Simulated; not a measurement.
Output of an unnamed-code run (abridged):

```
WARN output.stress: scf.convergence.dr2_threshold = 1e-7 eV (the SCF's general default) is looser than the 5e-10 eV advised for a printed stress (1e-10 eV for …
WARN output.stress: scf.exx.energy_threshold = 1e-6 eV is looser than the 5e-8 eV advised for a stress under a hybrid functional (1e-8 eV for each atom of the …
WARN dft: RAYON_NUM_THREADS=1 ignored (pool sized by the plan → 1); use --threads N
basis.fft_grid_basis auto: the FFT boxes are laid along the combinations [[1, 0, 1], [0, 1, 1], [0, 0, 1]] of the cell's own vectors, 3.997, 3.997 and 7.157 Å …
Pseudopotentials: kind: paw
Pseudopotential: Bi, paw, valence charge 15
Pseudopotential: Pb, paw, valence charge 14
Pseudopotential: Br, paw, valence charge 7
Pseudopotential: O, paw, valence charge 6
davidson cushion auto → on  (no smearing: the cushion is to keep the highest requested band from converging to the state above it …
Crystal: 5 atoms, lattice volume = 105.053 Å³
Basis set: ecut = 420 eV, 2041 PW (Γ), FFT grids on a1+a3, a2+a3, a3, exchange–correlation on 54×54×96 points (8 copies of the dense FFT grid, shifted against one another)
Bands: 29, of which v1, the nominal top of the filled ones, is band 24 counted from 1 (23 counted from 0)
Symmetry: 8 space group operations
Space group: I4mm (ITA 107), of the structure as read, at distance tolerance 4.7e-5 Å
k-points: 13 of 64 (time reversal used)
PAW frozen core: Bi, regenerated for the run's functional, and the local potential with it
PAW frozen core: Pb, regenerated for the run's functional, and the local potential with it
PAW frozen core: Br, regenerated for the run's functional, and the local potential with it
PAW frozen core: O, regenerated for the run's functional, and the local potential with it
Initial density: superposition of atomic densities (neutral atoms: chi_scale 0, normalization atom), corrected by the library's trained network
Initial wavefunctions: pseudopotential atomic-orbital guess
Eigensolver: davidson
Functional: x = pbe(κ = 0.804, μ = 0.2195149727645171), c = pbe(β = 0.06672455060314922), warm-up for x = pbe(κ = 0.804, μ = 0.2195149727645171) + 0.25 (exact − pbe) at short range (hse, ω = 0.20786987370883472 Å⁻¹), c = pbe(β = [...]
   [... inner SCF lines left out ...]
SCF 1 stopped early in 3 iterations: F = -28221.985897 eV  dr2 = 2.63e-4
Functional: x = pbe(κ = 0.804, μ = 0.2195149727645171) + 0.25 (exact − pbe) at short range (hse, ω = 0.20786987370883472 Å⁻¹), c = pbe(β = 0.06672455060314922); HSE06 as pw.x's `hse` composes it (authors' and Libxc's form: `xc: wpbeh`)
Exchange kernel: α = 0.2500, screened, ω = 0.2079 Å⁻¹, Wigner–Seitz truncation, v(0) = 1038.7572 eV·Å³, q-mesh 4×4×4, nearest image of the exchange supercell L = 15.99 Å, pair-density grid 27×27×45, without the augmentation charges, whose exchange [...]
SCF 2 stopped early in 7 iterations: F = -28230.435662 eV  dr2 = 7.57e-6
hybrid outer 1: dexx = +1.997e-2 eV, tail = 6.74e-5 eV
Exchange kernel: α = 0.2500, screened, ω = 0.2079 Å⁻¹, Wigner–Seitz truncation, v(0) = 1038.7572 eV·Å³, q-mesh 4×4×4, nearest image of the exchange supercell L = 15.99 Å, pair-density grid 27×27×45, without the augmentation charges, whose exchange [...]
SCF 3 converged in 5 iterations: F = -28230.435437 eV  dr2 = 2.14e-9
hybrid outer 2: dexx = +1.486e-6 eV, tail = 2.46e-8 eV, Δε = 4.20e-3 eV (about 9.87e-5 eV left of the loop's levels), ΔF = 1.98e-2 eV/Å (tail 1.98e-3)
Exchange kernel: α = 0.2500, screened, ω = 0.2079 Å⁻¹, Wigner–Seitz truncation, v(0) = 1038.7572 eV·Å³, q-mesh 4×4×4, nearest image of the exchange supercell L = 15.99 Å, pair-density grid 27×27×45, without the augmentation charges, whose exchange [...]
SCF 4 converged in 2 iterations: F = -28230.435436 eV  dr2 = 2.00e-10
hybrid outer 3: dexx = +4.408e-10 eV, tail = 4.72e-10 eV, Δε = 5.14e-5 eV (about 9.36e-6 eV left of the loop's levels), ΔF = 1.67e-4 eV/Å (tail 2.60e-4)
the search or the solves at the SCF's close seem to have found levels that the self-consistency loop had missed (the run counts 1) …
hybrid SCF converged: 3 outer / 14 inner (+3 warm-up), last move |dexx| = 4.41e-10 eV, tail = 4.72e-10 eV
Stability not checked (fock_operator)
Free energy (F): -28230.435436 eV
Frozen-core exchange: fock
Harris-Foulkes:  -28230.435436 eV  (|F-HF|=6.18e-11)
Internal energy: -28230.435436 eV  (E = F + TS)
E sigma→0 (E₀):  -28230.435436 eV
Fermi energy:    6.657983 eV
--- Per-component energies (eV) ---
  E_band       = -260.680440
  E_kinetic    = 1069.884714
  E_local      = -4064.052814  (includes V_loc(G=0)·N_el)
  E_nonlocal   = 1080.326377
  E_hartree    = 1505.294933
  E_xc         = -623.997948
  E_vxc        = -453.816719  (∫ρ·V_xc dr)
  E_exx        = -117.956511  (= α·E_x^exact, valence–valence)
  E_paw        = -23683.431049  (= ΣΔE_a)
  E_vpaw       = -667.703214  (= ΣTr[D̂ρ^β])
  E_aug_tail   = 0.004472  (compensation charges beyond the density's cutoff)
  E_ewald      = -3396.573437
  E_core_change = 0.065826  (= ΣΔE_core)
  E_smearing   = -0.000000  (= −TS)
  E_closure    = 0.000000  (closes the sum)
  Σ components = -28230.435436   (vs F -28230.435436, Δ=0.00e0)
--- Forces (eV/Å), atoms counted from 1 ---
  atom   1  Bi     0.00000000     0.00000000    -0.74587830
  atom   2  Pb    -0.00000000     0.00000000     0.52458495
  atom   3  Br     0.00000000     0.00000000    -0.07579533
  atom   4  O     -0.00000000    -0.00000000     0.14848991
  atom   5  O      0.00000000     0.00000000     0.14848991
  max |Σ_I F_I| component: 1.09e-4 eV/Å
--- Stress (GPa, compression-positive) ---
       -2.589546      -0.000000      -0.000000
       -0.000000      -2.589546      -0.000000
       -0.000000       0.000000      -2.008534
  P = ⅓ Tr σ = -2.3959 GPa (-23.959 kbar)
  The stress holds the Pulay correction. Without it, at fixed plane waves, as pw.x and ABINIT print it: P = -2.5950 GPa
--- Band table (eV; the first three rows and the last of 13) ---
  k-point 0: bands = ["-17.2731", "-17.1056", "-17.1003", "-17.1003", "-17.0134", "-13.2240", "-11.5141", "-9.9032", "-9.9032", "-9.8773", "-9.8631", "-9.4547", "-8.0599", "-2.6566", "0.6730", "2.0502", "2.0502", "4.8638", "4.9186", "5.0071", [...]
  k-point 1: bands = ["-17.2214", "-17.1602", "-17.0940", "-17.0802", "-17.0272", "-12.6962", "-11.8061", "-9.9176", "-9.8962", "-9.8539", "-9.7854", "-9.4874", "-7.8273", "-3.1760", "-0.2539", "1.6471", "3.1592", "3.4320", "3.8046", "5.1213", [...]
  k-point 2: bands = ["-17.2012", "-17.2011", "-17.0673", "-17.0503", "-17.0422", "-12.1079", "-12.1065", "-9.9397", "-9.8639", "-9.8289", "-9.5566", "-9.5530", "-7.6465", "-4.1744", "-0.9345", "2.4739", "2.8977", "3.7924", "3.9618", "4.6322", [...]
  k-point 12: bands = ["-17.2731", "-17.1057", "-17.1003", "-17.1003", "-17.0134", "-13.2177", "-11.5141", "-9.9028", "-9.9028", "-9.8754", "-9.8632", "-9.4547", "-8.1092", "-2.4796", "0.4597", "2.0007", "2.0007", "4.8683", "5.0602", "5.0602", [...]
```

The structure:

```
CELL_PARAMETERS angstrom
     -1.99853     1.99853     6.57547
      1.99853    -1.99853     6.57547
      1.99853     1.99853    -6.57547
ATOMIC_POSITIONS crystal
  Bi 0.34043 0.34043 0.00000
  Pb 0.65217 0.65217 0.00000
  Br 0.99405 0.99405 0.00000
  O  0.75667 0.25667 0.50000
  O  0.25667 0.75667 0.50000
```

Question: What input produced this log?

Answer: Other spellings and defaults could give the same log, and not every line can be read from it. The input that was run (DFT, HSE06, plane waves, default PAW files made with PBE):

Unnamed-code input:
```yaml
# BiPbBrO2
crystal:
  lattice:
    - [-1.998534, 1.998534, 6.575471]
    - [1.998534, -1.998534, 6.575471]
    - [1.998534, 1.998534, -6.575471]
  atoms:
    - { symbol: Bi, position: [0.340430, 0.340430, 0.000000] }
    - { symbol: Pb, position: [0.652170, 0.652170, 0.000000] }
    - { symbol: Br, position: [0.994050, 0.994050, 0.000000] }
    - { symbol: O, position: [0.756670, 0.256670, 0.500000] }
    - { symbol: O, position: [0.256670, 0.756670, 0.500000] }
basis:
  ecutwfc: 420.0
kpoints:
  mp_grid:
    grid: [4, 4, 4]
hamiltonian:
  xc: hse06
  pseudopotentials:
    kind: paw
scf:
  occupations:
    method: fixed
output:
  forces: true
  eigenvalues: true
  stress: true
```

The starting cell comes from a database of computed structures (which also holds hypothetical and non-ambient phases and stackings), without a prior relaxation at this level. Its lattice was rescaled by a random factor within 2.5 % of one. Spin-orbit coupling is off. The unnamed code's pressure includes its estimate of the finite-basis (Pulay) stress. Another mesh or the band path of this cell gives a smaller gap, so this value is not converged in the mesh.

The unnamed code is a program for electronic structure.
